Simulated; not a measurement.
# AlSiCN (P3m1, No. 156; start mp-1227998)

All values below come from HSE06 form with 10 % exact exchange (plane waves, PAW).

Run with plane-wave cutoff 460 eV, 9×9×6 k mesh (along the axes of the cell as run), Fermi–Dirac smearing 0.01 eV, scalar-relativistic PAW data made under PBE.

Cell (relaxed with PBEsol):

Space group P3m1 (No. 156); a = b = 3.094 Å, c = 5.027 Å, α = β = 90.00°, γ = 120.00°

```
atom  site  symmetry       x       y       z
----  ----  --------  ------  ------  ------
Al      1b       3m.  0.3333  0.6667  0.5072
Si      1c       3m.  0.6667  0.3333  0.9973
C       1b       3m.  0.3333  0.6667  0.1085
N       1c       3m.  0.6667  0.3333  0.6370
```

- band gap: 3.82 eV (on the SCF k mesh)

Note: cell and atoms aren't relaxed at this level (pressure 1.4 GPa).

The computed numbers hold no vibrational or temperature effects.

Cost on a shared machine: around 3 core-minutes (rough).

A start named mp-… is a Materials Project structure, which can be a computed phase never made.
